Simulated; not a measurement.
In a free triangular strip chain of Se atoms, spin-degenerate bands cross the Fermi level 5 times between Γ and the zone edge.

Calculation: PBE (plane waves to 420 eV, PAW). Mesh 1×1×116. No spin polarisation, so a magnetic state wasn't tested. Isolated but for its images some 11 Å away. A hypothetical model. Symmetry and one short period hold its shape; lower forms weren't sought. Pairing along the axis, which can open a gap, is among the distortions not tried. Values not marked SOC lack spin–orbit coupling.

### Question
What are the conductance and the two-terminal resistance of a perfect, endless piece?

### Answer
Each crossing on the half of the zone with k > 0 has a partner at −k, so it gives one mode in each direction. Counting spin there are 10 modes, each carrying e²/h = 38.74 μS. G = 10 × 38.74 = 387.4 μS and R = 1/G = 2.58 kΩ, whatever the length. Scattering by phonons, roughness and contacts can only raise R.
